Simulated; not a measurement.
This concerns the formation energy of ZnS (wurtzite, P6₃mc) from the elements. Reaction: S (Fddd) + Zn (hcp) → ZnS (wurtzite). The sign is products less reactants. The value is per atom of the solid.

ZnS (wurtzite, P6₃mc), 4 atoms in the cell, strained: lattice held at the given values, k-point mesh 9×9×5 on the run's own vectors.
```
CELL_PARAMETERS angstrom
      3.80580     0.00000     0.00000
     -1.90290     3.29592     0.00000
      0.00000     0.00000     6.23798
ATOMIC_POSITIONS crystal
  Zn 0.33333 0.66667 0.00020
  Zn 0.66667 0.33333 0.50020
  S  0.33333 0.66667 0.37480
  S  0.66667 0.33333 0.87480
```

S (Fddd), 32 atoms in the cell, k-point mesh 4×4×4 on the run's own vectors. Conventional cell: a = 10.3249 Å, b = 12.6972 Å, c = 24.3792 Å, α = 90.00°, β = 90.00°, γ = 90.00°.

Zn (hcp, P6₃/mmc), 2 atoms in the cell, k-point mesh 30×30×12 on the run's own vectors. Conventional cell: a = b = 2.618 Å, c = 4.804 Å, α = β = 90.00°, γ = 120.00°.

All numbers come from an electronic-structure code, plane waves with PAW, its PAW set soft_1, cutoff 420 eV, 500 eV for r2SCAN. The structures are at rest with PBE+D3(BJ), within the held lattices; other levels are single points on them. HSE06 runs on coarser k-point meshes, mended by the PBE difference between the two meshes. Some cells are metallic or hold partly filled levels, where a hybrid on a coarse mesh is less sure. Neutral cells; Fermi-Dirac smearing of at most 0.10 eV in the solids, energies taken to zero width. The lattices are those relaxed with PBE+D3(BJ) or held as stated, so at other levels the solids can be strained, which adds to the spread. Larger cells are relaxed from a start prepared with the learned potential CHGNet, on a coarser mesh till forces fall under 0.03 eV/Å, which some starts already meet. A dispersion term (D3(BJ), or D4 for r2SCAN) was computed beside these levels and is taken off wherever the name lacks it. Space groups of crystals are read within 0.01 Å. Static lattices, no vibrational contributions. No structure search was made; lower ones may exist.

Task: Predict the value from r2SCAN+D4.

Result: -0.98 eV/atom, for S (Fddd) + Zn (hcp) → ZnS (wurtzite).

Task: How does the value move with the functional?

Result: 
```
Level       value (eV/atom)  less r2SCAN+D4
----------  ---------------  --------------
PBE                   -0.84            0.14
PBE+D3(BJ)            -0.82            0.16
HSE06                 -0.99           -0.01
```

The levels shown span 0.17 eV/atom, from HSE06 (-0.99) to PBE+D3(BJ) (-0.82).
